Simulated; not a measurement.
Bond-angle distributions (per cent of the angles at each element, bins of 10°) of a relaxed model of amorphous Si₃₆N₄₈ at 2.89 g/cm³. All values below come from PBE, scalar-relativistic without spin-orbit coupling (plane waves to 420 eV, PAW).

The cell was made by melting and quenching with the CHGNet potential and then relaxed with DFT. N atoms were pushed apart under 1.9 Å during the dynamics, to hinder bonds among them. The hot cell started wider than the set density and was brought back towards it in steps. It is the lowest in DFT energy of 2 quenches. It is a model cell: composition and starting density were chosen by hand, and all elements were melted together. No dispersion term was used. Its density started from a set value of 2.89 and ended at 2.89 g/cm³. The quench (nominally 300 K/ps over its main leg) was far faster than any real one, so the model tends to hold more defects than a real film. One small periodic cell is one sample of the glass; other quenches scatter about these values. The volume was held where the preparation left it, at a PBE pressure of -0.6 GPa (tension). Stress components on the final sampling reach 5.1 GPa.

Cut-offs for bonds: Si-Si 2.60 Å, Si-N 2.08 Å, N-N 1.70 Å. Two cations that share two anions don't count as bonded, nor two that share one unless they lie closer than Si-Si 2.38 Å.

```tsv
angle (°)	at Si	at N
50-60	0	0
60-70	0	0
70-80	0	0
80-90	7	15
90-100	15	3
100-110	26	8
110-120	39	37
120-130	10	23
130-140	2	7
140-150	0	4
150-160	0	2
160-170	0	0
170-180	0	0
```

They go with these counts of neighbours within the cut-offs, cation contacts included: Si mean 4.0, most often 4; N mean 3.0, most often 3.
